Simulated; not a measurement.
A thermal frame of Ag (fcc), cell Ag32, started from the crystal, held near 4 GPa [in the run: it stayed crystalline; mean temperature 326 K (target 300 K); density 10.14 g/cm³, volume +3 % from the start crystal's], from MD with PBE at 300 K. Calculation: PBE (plane waves, PAW).

plane-wave cutoff: 420 eV
k-points: 2x2x2 mesh shifted by half a step
Fermi-Dirac width: 0.086 eV
spin: not polarised; no spin-orbit coupling

A check of the k-sampling: on the last frame of the same run a denser mesh moved the PBE forces by 0.025 eV/Å rms, the static pressure by -1.18 GPa and the free energy by -32 meV/atom.

```yaml
crystal:
  lattice:
    - [8.26848, 0.00000, 0.00000]
    - [0.00000, 8.26848, 0.00000]
    - [0.00000, 0.00000, 8.26848]
  atoms:
    - { symbol: Ag, position: [0.97861, 0.98921, 0.99096] }
    - { symbol: Ag, position: [0.99320, 0.23433, 0.27954] }
    - { symbol: Ag, position: [0.21934, 0.00641, 0.25575] }
    - { symbol: Ag, position: [0.22665, 0.24083, 0.01513] }
    - { symbol: Ag, position: [0.98242, 0.00142, 0.53774] }
    - { symbol: Ag, position: [0.98830, 0.26285, 0.77648] }
    - { symbol: Ag, position: [0.27239, 0.99209, 0.75867] }
    - { symbol: Ag, position: [0.25556, 0.25306, 0.50218] }
    - { symbol: Ag, position: [0.99322, 0.50023, 0.01975] }
    - { symbol: Ag, position: [0.99262, 0.74636, 0.27099] }
    - { symbol: Ag, position: [0.24344, 0.49556, 0.25217] }
    - { symbol: Ag, position: [0.24277, 0.75989, 0.00600] }
    - { symbol: Ag, position: [0.99400, 0.49617, 0.51416] }
    - { symbol: Ag, position: [0.97868, 0.75837, 0.75657] }
    - { symbol: Ag, position: [0.26346, 0.50111, 0.77404] }
    - { symbol: Ag, position: [0.23728, 0.75872, 0.51869] }
    - { symbol: Ag, position: [0.47843, 0.00417, 0.04263] }
    - { symbol: Ag, position: [0.50018, 0.25720, 0.26738] }
    - { symbol: Ag, position: [0.74790, 0.00149, 0.25803] }
    - { symbol: Ag, position: [0.73655, 0.24626, 0.01006] }
    - { symbol: Ag, position: [0.48725, 0.99187, 0.49310] }
    - { symbol: Ag, position: [0.50384, 0.26949, 0.78272] }
    - { symbol: Ag, position: [0.71827, 0.98760, 0.77579] }
    - { symbol: Ag, position: [0.73703, 0.24413, 0.53257] }
    - { symbol: Ag, position: [0.50735, 0.50320, 0.01682] }
    - { symbol: Ag, position: [0.49256, 0.73860, 0.25493] }
    - { symbol: Ag, position: [0.75651, 0.49829, 0.26728] }
    - { symbol: Ag, position: [0.74286, 0.74022, 0.02219] }
    - { symbol: Ag, position: [0.48947, 0.50526, 0.51741] }
    - { symbol: Ag, position: [0.48535, 0.74686, 0.76689] }
    - { symbol: Ag, position: [0.75861, 0.50871, 0.75978] }
    - { symbol: Ag, position: [0.71814, 0.75310, 0.51035] }
```

Question: Give the forces on atoms 1, 4, 10, 13, 14, 16, 21, 22, 23, 24, 25, 26, 27, 28, 29, 30 (eV/Å).

Answer: 
```json
[
 {"atom": "Ag1", "Fx Fy Fz": "0.355 0.370 0.520"},
 {"atom": "Ag4", "Fx Fy Fz": "0.303 0.177 -0.166"},
 {"atom": "Ag10", "Fx Fy Fz": "0.071 0.206 0.007"},
 {"atom": "Ag13", "Fx Fy Fz": "0.296 0.057 0.072"},
 {"atom": "Ag14", "Fx Fy Fz": "0.432 -0.574 0.037"},
 {"atom": "Ag16", "Fx Fy Fz": "-0.059 -0.363 -0.330"},
 {"atom": "Ag21", "Fx Fy Fz": "-0.006 0.383 0.087"},
 {"atom": "Ag22", "Fx Fy Fz": "-0.464 -0.652 -0.592"},
 {"atom": "Ag23", "Fx Fy Fz": "-0.101 0.308 -0.215"},
 {"atom": "Ag24", "Fx Fy Fz": "-0.015 0.032 -0.317"},
 {"atom": "Ag25", "Fx Fy Fz": "-0.315 -0.087 0.169"},
 {"atom": "Ag26", "Fx Fy Fz": "-0.297 0.131 0.281"},
 {"atom": "Ag27", "Fx Fy Fz": "-0.286 -0.295 0.200"},
 {"atom": "Ag28", "Fx Fy Fz": "0.069 0.328 -0.184"},
 {"atom": "Ag29", "Fx Fy Fz": "0.059 -0.183 -0.207"},
 {"atom": "Ag30", "Fx Fy Fz": "0.588 -0.185 0.041"}
]
```
